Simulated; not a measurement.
# SnS: 2 layers

Take SnS in the GeS type structure (space group Pnma, No. 62; a = 10.912 Å, b = 3.954 Å, c = 4.111 Å) as the base.

Now apply this change: a free-standing slab of 2 layers (8 atoms, 4 a layer) is cut normal to the stacking axis, with 15 Å of vacuum and the in-plane cell relaxed.

All numbers come from DFT with PBEsol-D3(BJ), PAW potentials and a 420 eV plane-wave cutoff, no spin-orbit coupling, earlier PAW set. k-mesh 8×8×1 (Γ-centred); smearing 0.05 eV (Fermi–Dirac), for the changed cell.

| quantity | base | changed | shift |
|---|---|---|---|
| layer's space group (with vacuum) | – | P2_1/m (No. 11) | – |
| shortest interatomic distance | 2.611 Å | 2.573 Å | -0.038 Å |
| band gap (an upper bound: an edge found on the path is not a true extremum; the changed cell) | 0.30 eV | 0.75 eV | +0.45 eV |
| excess energy per area of both faces (slab less bulk energy over the cell's area: twice a surface energy) | – | 0.96 J/m² | – |
| in-plane lattice parameter along the bulk cell's b | 3.954 Å | 3.986 Å | +0.032 Å |

Slab and bulk use different k-meshes, which limits the precision of the excess energy. No phonon test of stability was made. A zero or small gap of SnS can be the functional's error rather than a property of the material.
